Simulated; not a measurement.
Base system: GaN in the wurtzite structure (space group P6_3mc, No. 186).

```
GaN
1.0
    3.21837     0.00000     0.00000
   -1.60918     2.78719     0.00000
    0.00000     0.00000     5.24320
Ga N
2 2
Direct
  0.33333   0.66667   0.00014
  0.66667   0.33333   0.50014
  0.33333   0.66667   0.37686
  0.66667   0.33333   0.87686
```

Cartesian axes are those of the cell as printed.

Computed with PBE (PAW, no SOC).

Strains are applied to the cell and any free atomic positions relax.

One change was made to it. Results:

```json
[
 {"quantity": "valence-band top at Γ (three highest levels, from the VBM)", "base": "0.00, 0.00, -0.04 eV", "after": "0.00, -0.09, -0.22 eV"},
 {"quantity": "energy relative to the base (free energy F)", "base": "0 meV/atom", "after": "+5.3 meV/atom"},
 {"quantity": "electron mass", "base": "0.14 mₑ along c, 0.16 mₑ across (at Γ)", "after": "0.14 mₑ along z, 0.16 mₑ across (at Γ)"},
 {"quantity": "shortest interatomic distance", "base": "1.967 Å", "after": "1.960 Å"}
]
```

### Question
Which change produced these results?
A. tensor shear ε_xz = +1.33 %
B. tensor shear ε_xz = +1.67 %
C. tensor shear ε_xz = +0.33 %
D. tensor shear ε_xz = +2.00 %

### Answer
D, tensor shear ε_xz = +2.00 %. For comparison, the valence-band top at Γ in the other runs: tensor shear ε_xz = +0.33 % gives 0.00, -0.01, -0.05 eV; tensor shear ε_xz = +1.67 % gives 0.00, -0.07, -0.18 eV; tensor shear ε_xz = +1.33 % gives 0.00, -0.06, -0.15 eV.

The levels and masses belong to the bands next to the band gap. Effective masses come from finite differences of ±0.01 Å⁻¹. Whether these cells are dynamically stable was not tested.
